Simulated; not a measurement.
# NaF: energy against volume

NaF (rock salt, Fm-3m, 12.399 Å³/atom at rest, cube axes along x, y and z) under an equal strain ε along all three axes. PBEsol in a plane-wave DFT program (PAW, default set), 420 eV, 12×12×12 Γ-centred mesh, Fermi-Dirac smearing 0.05 eV; ions are relaxed within the symmetry of each cell.

Here V stands for volume and E for E less E0.

| volume (Å³/atom) | E less E0 (meV/atom) | pressure (GPa) |
|---|---|---|
| 11.670 | 7.29 | 3.38 |
| 11.850 | 4.06 | 2.44 |
| 12.031 | 1.78 | 1.57 |
| 12.214 | 0.48 | 0.75 |
| 12.399 | 0.00 | 0.00 |
| 12.586 | 0.42 | -0.70 |
| 12.775 | 1.64 | -1.35 |
| 12.966 | 3.60 | -1.96 |
| 13.158 | 6.31 | -2.52 |
| 13.549 | ? | ? |

The 9 complete rows are fitted with the third-order Birch-Murnaghan form, a cubic in V^(-2/3), E against V. With u = V^(-2/3) - 0.187, the rows have u = 0.007366, 0.005392, 0.003458, 0.001551, -0.000330, -0.002183, -0.004011, -0.005812, -0.007579. Least squares gives E = 0.034 + 88.56·u + 121362·u² + 56920·u³. Residuals (row less fit): -0.004, 0.011, -0.014, 0.016, -0.018, 0.002, 0.012, -0.008, 0.001; standard error 0.015 (degrees of freedom: 5). Its minimum lies at u = -0.000365, so V0 = (0.186635)^(-3/2) = 12.40. There d²E/du² = 242600 and d³E/du³ = 341500, so B0 = (4/9) × 12.40^(-7/3) × 242600 × 0.160218 = 48.5 GPa (the last factor turns the table's units into GPa).

**Question.** Estimate the missing E (V = 13.549); what did the run itself give?

**Answer.** u = -0.011048, so E = 0.034 + 88.56 × (-0.011048) + 121362 × (-0.011048)² + 56920 × (-0.011048)³ = 13.792 meV/atom. The calculation gives 13.68 meV/atom, 0.112 meV/atom below the prediction (0.8 % of the range of E in the table). The row lies outside the fitted rows, so this is an extrapolation. From the scatter of the fitted rows alone, a prediction at this place has a standard error of 0.061 meV/atom, so the miss is 1.8 times that.

Other structures, which can take over under pressure, weren't tried. Rows are the converged runs of the series near zero and its far end; series whose fitted rows scatter by over a few per cent of the range, as at a crossing or softening among them, aren't shown in this form.
